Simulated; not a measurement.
Formation energies carbides, borides, silicides and germanides: r2SCAN from PBE

Each is the energy of the compound less that of its elements in their usual solids (graphite, black P, α-B, solid Br, I and Hg) or diatomic gases, per atom. Values in eV/atom. Rows that turn metallic or change their spin order or moment between the two levels are left out.

All numbers come from an electronic-structure code, plane waves with PAW, its PAW set soft_1, cutoff 420 eV, 500 eV for r2SCAN. The structures are at rest with PBE+D3(BJ); other levels are single points on them. Neutral cells; Fermi-Dirac smearing of at most 0.10 eV in the solids, energies taken to zero width. The lattices are those relaxed with PBE+D3(BJ), so at other levels the solids can be strained, which adds to the spread. A dispersion term (D3(BJ), or D4 for r2SCAN) was computed beside these levels and is taken off wherever the name lacks it. No zero-point or thermal terms. The runs are scalar-relativistic, without spin-orbit coupling. Spin states are those reached from the starting moments, not proven ground states. † marks rows with a model cell or a structure that isn't matched here to a measured phase.

```
system                           spin state with PBE    PBE  r2SCAN
----------------------  ----------------------------  -----  ------
1. HfC (rock salt)               solids without spin  -0.92   -1.09
2. TiC (rock salt)               solids without spin  -0.84   -0.99
3. TiC2 (P6/mmm) †               solids without spin   0.55    0.52
4. Ti3CuC2 (P6₃/mmc) †           solids without spin  -0.59   -0.67
5. WC (P-6m2)                    solids without spin  -0.15   -0.18
6. NiC (rock salt) †    Ni: net moment 0.6 μB a cell   1.08    1.03
7. PtC (rock salt) †             solids without spin   1.46    1.45
8. PtC (zinc blende) †           solids without spin   0.88       ?
```

### Question
Fit a straight line of the r2SCAN value against the PBE value to the complete rows and predict the withheld entry.

### Answer
With x = the PBE value and y = the r2SCAN value, the seven complete rows give Σx = 0.59, Σy = 0.07, Σx² = 5.5231, Σxy = 5.7721. The slope is b = (nΣxy − ΣxΣy)/(nΣx² − (Σx)²) = 1.054 and the intercept a = (Σy − bΣx)/n = -0.079 eV/atom. The fitted rows themselves scatter about the line by 0.03 eV/atom (root mean square; median size 0.03), most for row 5 (0.06). For row 8, x = 0.88 gives y = -0.079 + (1.054) × (0.88) = 0.85 eV/atom. The run itself gives 0.89 eV/atom, so the line misses by 0.04 eV/atom.
